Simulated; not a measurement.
Starting structure for O on the 1x1 (110) surface of 3C silicon carbide (cut with top plane C + Si), one in a 2x2 cell, started at the site 'over Si at depth 1.5 Å'.

Host crystal: 3C silicon carbide, with a band gap (PBE, scalar-relativistic without spin-orbit coupling).

```
CELL_PARAMETERS angstrom
      6.19426     0.00000     0.00000
      0.00000     8.76000     0.00000
      0.00000     0.00000    27.00000
ATOMIC_POSITIONS crystal
  C  0.00000 0.36841 0.35704
  C  0.00000 0.86841 0.35704
  C  0.50000 0.36841 0.35704
  C  0.50000 0.86841 0.35704
  Si 0.25000 0.27125 0.36602
  Si 0.25000 0.77125 0.36602
  Si 0.75000 0.27125 0.36602
  Si 0.75000 0.77125 0.36602
  C  0.25000 0.11854 0.41341
  C  0.25000 0.61854 0.41341
  C  0.75000 0.11854 0.41341
  C  0.75000 0.61854 0.41341
  Si 0.00000 0.99658 0.41191
  Si 0.00000 0.49658 0.41191
  Si 0.50000 0.99658 0.41191
  Si 0.50000 0.49658 0.41191
  C  0.00000 0.37268 0.47117
  C  0.00000 0.87268 0.47117
  C  0.50000 0.37268 0.47117
  C  0.50000 0.87268 0.47117
  Si 0.25000 0.24764 0.47189
  Si 0.25000 0.74764 0.47189
  Si 0.75000 0.24764 0.47189
  Si 0.75000 0.74764 0.47189
  C  0.25000 0.12267 0.52883
  C  0.25000 0.62267 0.52883
  C  0.75000 0.12267 0.52883
  C  0.75000 0.62267 0.52883
  Si 0.00000 0.99762 0.52811
  Si 0.00000 0.49762 0.52811
  Si 0.50000 0.99762 0.52811
  Si 0.50000 0.49762 0.52811
  C  0.00000 0.36850 0.58659
  C  0.00000 0.86850 0.58659
  C  0.50000 0.36850 0.58659
  C  0.50000 0.86850 0.58659
  Si 0.25000 0.24654 0.58809
  Si 0.25000 0.74654 0.58809
  Si 0.75000 0.24654 0.58809
  Si 0.75000 0.74654 0.58809
  C  0.25000 0.11836 0.64296
  C  0.25000 0.61836 0.64296
  C  0.75000 0.11836 0.64296
  C  0.75000 0.61836 0.64296
  Si 0.00000 0.02120 0.63398
  Si 0.00000 0.52120 0.63398
  Si 0.50000 0.02120 0.63398
  Si 0.50000 0.52120 0.63398
  O  0.25000 0.24654 0.67704
```

All values below come from PBE (plane waves to 420 eV, PAW).

Slab: 49 atoms, 7.7 Å thick at the start under the adsorbate (thin: gaps and levels are the slab's own); k 3x3x1, smearing 0.01 eV, dipole-corrected; 24 atoms held, the rest relaxed; symmetry of the start imposed; spin-polarised, no spin-orbit, no U, no dispersion correction. Held atoms (counted from 1): 1, 2, 3, 4, 5, 6, 7, 8, 9, 10, 11, 12, 13, 14, 15, 16, 17, 18, 19, 20, 21, 22, 23, 24.

Question: Which atoms move most when this structure relaxes, how far, and what energy is gained?

Answer: the energy falls by 0.65 eV. The run ends with a moment of 0.0 μB a cell. At the end it is bonded to C. In PBE it is, or lies within 0.03 eV of, the lowest of the starts that converged. Moves over a fifth of the largest (Å, atoms counted from 1):

```json
[
 {"atom": "C41", "Δx": "0.00", "Δy": "0.19", "Δz": "0.14"},
 {"atom": "O49", "Δx": "0.00", "Δy": "0.20", "Δz": "-0.08"},
 {"atom": "Si37", "Δx": "0.00", "Δy": "0.01", "Δz": "-0.14"},
 {"atom": "Si46", "Δx": "0.03", "Δy": "-0.11", "Δz": "0.06"},
 {"atom": "Si48", "Δx": "-0.03", "Δy": "-0.11", "Δz": "0.06"},
 {"atom": "C44", "Δx": "0.00", "Δy": "-0.10", "Δz": "0.00"},
 {"atom": "C43", "Δx": "0.00", "Δy": "0.07", "Δz": "0.05"},
 {"atom": "Si40", "Δx": "0.00", "Δy": "-0.01", "Δz": "0.07"},
 {"atom": "Si45", "Δx": "-0.03", "Δy": "0.04", "Δz": "0.06"},
 {"atom": "Si47", "Δx": "0.03", "Δy": "0.04", "Δz": "0.06"},
 {"atom": "C34", "Δx": "0.02", "Δy": "0.04", "Δz": "0.05"},
 {"atom": "C36", "Δx": "-0.02", "Δy": "0.04", "Δz": "0.05"},
 {"atom": "C25", "Δx": "0.00", "Δy": "-0.04", "Δz": "-0.03"},
 {"atom": "C33", "Δx": "0.00", "Δy": "-0.02", "Δz": "-0.04"},
 {"atom": "C35", "Δx": "0.00", "Δy": "-0.02", "Δz": "-0.04"}
]
```

Path of the relaxation:

| step | E − E_final (eV) |
|---|---|
| 1 | 0.650 |
| 2 | 0.255 |
| 3 | 0.057 |
| 4 | 0.030 |
| 5 | 0.012 |
| 6 | 0.001 |
| 7 | 0.000 |
